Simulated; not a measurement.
The reference is LaBr3 (space group P6_3/m, No. 176).

```yaml
crystal:
  lattice:
    - [7.92488, 0.00000, 0.00000]
    - [-3.96244, 6.86314, 0.00000]
    - [0.00000, 0.00000, 4.45000]
  atoms:
    - { symbol: La, position: [0.66667, 0.33333, 0.75000] }
    - { symbol: La, position: [0.33333, 0.66667, 0.25000] }
    - { symbol: Br, position: [0.61415, 0.70004, 0.75000] }
    - { symbol: Br, position: [0.38585, 0.29996, 0.25000] }
    - { symbol: Br, position: [0.91412, 0.61415, 0.25000] }
    - { symbol: Br, position: [0.08588, 0.38585, 0.75000] }
    - { symbol: Br, position: [0.29996, 0.91412, 0.75000] }
    - { symbol: Br, position: [0.70004, 0.08588, 0.25000] }
```

Cartesian axes are those of the cell as printed.

The values are results of an electronic-structure code, PBEsol, PAW, cutoff 420 eV, scalar-relativistic without spin-orbit coupling, not measurements.

Before the change:

- Pressure: 0.00 GPa
- Shortest interatomic distance: 5.789 bohr

Modification: uniaxial strain ε_zz = +5.26 %, all other strain components held at zero; the atoms relax in the strained cell.

Q: What happens to the energy relative to the base, largest internal atomic displacement, pressure and shortest interatomic distance?

A: The energy rises by 14 meV/atom; the largest internal atomic displacement amounts to 0.048 Å; the pressure (mean of the normal stresses, compression positive) goes from zero to -1.70 GPa; the shortest interatomic distance goes up by 0.096 bohr to 5.885 bohr.

No phonon test of stability was made.
